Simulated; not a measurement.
Input for Pb-slab on MoTe2 (a run towards one local minimum of the spacing) (MoTe2 trigonal-prismatic (1H); facing atoms over hollows or bridges; layers strained to one cell):

Input:
```yaml
crystal:
  lattice:
    - [3.503610285, 0.0, 0.0]
    - [-1.751805143, 3.034215512, 0.0]
    - [0.0, 0.0, 33.111]
  atoms:
    - { symbol: Te, position: [0.666666667, 0.333333333, 0.267252698] }
    - { symbol: Mo, position: [0.333333333, 0.666666667, 0.322051539] }
    - { symbol: Te, position: [0.666666667, 0.333333333, 0.377112031] }
    - { symbol: Pb, position: [0.0, 0.0, 0.472776534] }
    - { symbol: Pb, position: [0.666666667, 0.333333333, 0.557403053] }
    - { symbol: Pb, position: [0.333333333, 0.666666667, 0.645960013] }
    - { symbol: Pb, position: [0.0, 0.0, 0.730702131] }
  symmetry: { detect: true }
basis:
  ecutwfc: 500
  ecutrho_ratio: 4
  xc_grid: 4
kpoints:
  mp_grid: { grid: [15, 15, 1] }
hamiltonian:
  xc: r2scan
  dispersion: none
  pseudopotentials: { kind: paw }
scf:
  n_extra_bands: 21
  occupations: { method: fermi_dirac, width: 0.05 }
  convergence: { dr2_threshold: 0.000000001 }
output:
  eigenvalues: true
efield:
  axis: 3
  dipole_correction: true
```

The numbers are results of r2SCAN (plane waves to 500 eV, PAW), not measurements. Spin–orbit coupling is left out; the runs are not spin-polarised. Its k-point mesh 15×15×1, Fermi–Dirac width 0.05 eV. A dipole correction is on.

Question: What does the end of the output print (band table and long remarks left out, numbers rounded to eight decimals)?

Answer: 
```
SCF converged after 14 iterations
an eigenvalue changed by more than its tolerance at an iteration that met the thresholds in force, so the SCF went on 1 time …
Free energy (F): -66641.208974 eV
Harris-Foulkes:  -66641.208974 eV  (|F-HF|=3.20e-10)
Internal energy: -66641.196454 eV  (E = F + TS)
E sigma→0 (E₀):  -66641.202714 eV
Entropy (-TS):   -0.012521 eV (-1.789 meV/atom)
Fermi energy:    4.733489 eV
Dipole field:    D = 0.007290 V/Å  (p = 0.014180 e·Å, saw-weighted, corrected)
Work function:   Φ+ = 3.9577 eV   Φ− = 4.1991 eV
Levels:          The Fermi level and band energies are counted from a zero that moves with the ramp; work functions are not
--- Per-component energies (eV) ---
  E_band       = -1516.720571
  E_kinetic    = 1956.326419
  E_local      = -107418.035106  (includes V_loc(G=0)·N_el)
  E_nonlocal   = 924.595537
  E_hartree    = 53154.629805
  E_xc         = -1240.903200
  E_vxc        = -1059.802468  (∫ρ·V_xc dr)
  E_paw        = -54326.499155  (= ΣΔE_a)
  E_vpaw       = -2303.433749  (= ΣTr[D̂ρ^β])
  E_aug_tail   = 0.000001  (compensation charges beyond the density's cutoff)
  E_vtau       = 73.795519  (kinetic-family band-sum trace: ∫τ·v_τ [+ j·A + Jᵃ·Aᵃ] dr)
  E_efield     = 0.000052  (sawtooth field / dipole correction)
  E_vefield    = 0.574886  (∫n·V_field dr)
  E_ewald      = 40304.478678
  E_core_change = 4.210517  (= ΣΔE_core)
  E_smearing   = -0.012521  (= −TS)
  E_closure    = 0.000000  (closes the sum)
  Σ components = -66641.208974   (vs F -66641.208974, Δ=0.00e0)
```

Cost: very roughly 110 core-seconds.
